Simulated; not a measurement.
## metastable zinc-blende AlN: the defect C on the N site + 1 H

Calculation: PBE, PAW (plane waves to 420 eV). The supercell holds 64 host sites (2×2×2 repeats of the unit cell), with a 2×2×2 shifted k-point sampling for the final energies. Sites at the start: the N site; H antibonding at the neighbour. In both charge states H ends bound to a host N atom (N–H 1.05 Å), not to C. Energies of charged states are corrected for periodic images (point charge plus alignment at distant sites). Dielectric constants: PBE linear response of the host. Host gap at this level: 3.31 eV. Finite-size and sampling errors can reach tenths of an eV here. The semilocal functional narrows the gap, so deep levels can fall outside it. Spin–orbit coupling is left out. Each state is the lowest found from its start.

Formation energies E_f are given with the Fermi level at the valence-band maximum. Chemical conditions: Al-rich (Δμ(N) = -2.69 eV, Δμ(H) = -0.003 eV, Δμ(C) = -0.21 eV, bounded by AlH3 (R-3c), Al4C3 (R-3m); only phases computed here count, gases as isolated molecules at 0 K). Reference phases: C: graphite, H: H2 molecule in a box, N: N2 molecule in a box.

```
charge         moment (μB)  largest move off a lattice site (Å)  image correction with alignment (eV)  E_f, Al-rich (eV)
------  ------------------  -----------------------------------  ------------------------------------  -----------------
+1                     1.0                                 0.16                                  0.23               1.95
0       not spin-polarised                                 0.20                                  0.00               2.49
```

Not the lowest form: the same atoms on another site or from another start ended lower, by 0.95 eV at charge +1; by 1.44 eV at charge 0. The levels below are those of this configuration alone.

Transition levels above the valence-band maximum: ε(+1/0) = 0.54 eV.

Flagged in the runs: a doubtful potential alignment.
